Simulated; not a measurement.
The slab is Si(100) 2x1 dimer surface, one row of 4 dimers, 5 layers, bottom layer H-capped and fixed, every top atom capped by H; cell 7.7 x 15.3 Å; one H replaced by OH; about 5 Å thick over the host's atoms, 24 atoms held; the lower dihydride is canted and the layers over it are shifted sideways by a few tenths of an Å, alike in all states. These are PBE-D3(BJ) (plane waves to 420 eV, PAW) values and carry that method's errors. k mesh 2 x 1 x 1. The slab states were run without spin polarisation. Slab thickness, cell and mesh are as stated and are not converged limits. Barriers come from a climbing-image nudged elastic band between relaxed ends, or a saddle search from its top (force threshold 0.05 eV/Å), without zero-point or thermal terms. The saddle order is not shown. The ends were relaxed from one prepared geometry each.

Elementary step: H2O attacks the fragment of TMA (once exchanged) and alkane forms. It starts from the surface left by an earlier step (TMA exchanges a ligand with a surface O-H group and alkane forms), after CH4 has left. Bonds to break: Al(a0)-C(a9), O(b0)-H(b1). Bonds to form or keep: Al(a0)-O(b0), C(a9)-H(b1).

Relaxed start, atoms near the reaction:

```
atom    x (Å)   y (Å)   z (Å)
------  -----  ------  ------
H(30)   8.812   4.453   9.006
H(31)   4.612   4.462   9.003
Si(34)  4.093   8.309   7.649
H(60)   8.803   8.292   9.003
O(63)   4.660   8.288   9.172
Al(a0)  5.885   8.304  10.397
C(a5)   6.752  10.047  10.703
H(a6)   6.026  10.855  10.889
H(a7)   7.470  10.039  11.539
H(a8)   7.322  10.359   9.814
C(a9)   6.742   6.565  10.748
H(a10)  7.434   6.582  11.605
H(a11)  6.008   5.760  10.921
H(a12)  7.338   6.243   9.880
O(b0)   4.641   8.331  12.042
H(b1)   4.765   7.546  12.602
H(b2)   4.811   9.111  12.598
```

**Question.** Predict the barrier and the reaction energy of this step.

**Answer.** Barrier 0.48 eV forward and 1.29 eV back, reaction energy -0.81 eV.

**Question.** How long are the bonds that change, at the top of the path?

**Answer.** 
```csv
pair,start (Å),top (Å),end (Å)
Al(a0)-C(a9),1.97,2.11,3.05
Al(a0)-O(b0),2.06,1.90,1.72
C(a9)-H(b1),2.88,1.51,1.10
O(b0)-H(b1),0.97,1.19,2.66
```

Here TMA is trimethylaluminium monomer, Al(CH3)3.
